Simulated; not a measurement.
BSiCN (model structure, started from the AlSiCN type, R3m, No. 160, 4 atoms in the cell), treated with G0W0@PBEsol (hard PAW, contour deformation).

The cell is the one relaxed with PBEsol. Conventional cell: a = 2.8298 Å, b = 2.8298 Å, c = 13.9248 Å, α = 90.00°, β = 90.00°, γ = 120.00°.

One run with a 6×6×6 mesh, response cutoff 100 eV and 134 empty bands, not extrapolated in mesh or basis; no spin–orbit coupling.

Highest filled and lowest empty level by k point (fractions of the reciprocal vectors of the cell (1.415 0.817 4.642) (-1.415 0.817 4.642) (0.000 -1.634 4.642) Å; eV from the valence maximum of each method). Only some points of the mesh are listed. The conduction minimum, at 0 -0.5 -0.5, is not among them; with it the gap on the mesh is 0.13 eV in PBEsol and 1.19 eV in G0W0:

```tsv
k	PBEsol filled	PBEsol empty	QP filled	QP empty
0 0 0	0.00	3.11	0.00	4.47
0 0.167 -0.333	-2.74	3.15	-2.85	4.49
0 0.333 -0.333	-3.13	2.56	-3.30	3.78
0.167 0.167 0.167	-0.04	3.45	(withheld)	(withheld)
0.167 0.167 0.333	-1.02	4.08	(withheld)	(withheld)
0.167 0.333 -0.5	-2.46	3.08	-2.59	4.35
0.333 0.333 0.333	-0.13	3.81	-0.14	5.22
-0.5 -0.5 -0.5	-0.17	3.91	-0.19	5.32
```

### Question
Estimate the withheld levels to about 0.1 eV.

### Answer

- 0.167 0.167 0.167, QP filled: -0.05
- 0.167 0.167 0.167, QP empty: 4.83
- 0.167 0.167 0.333, QP filled: -1.08
- 0.167 0.167 0.333, QP empty: 5.40

Note: the relaxation could raise the start's symmetry but not lower it, so the cell can be a saddle point; the run passed through a metallic state, so it can have ended on another state than the lowest.

A model structure was made by putting elements into a prototype or built by hand; it is no filed structure, need not be a known phase, and can be a saddle point held by its symmetry.
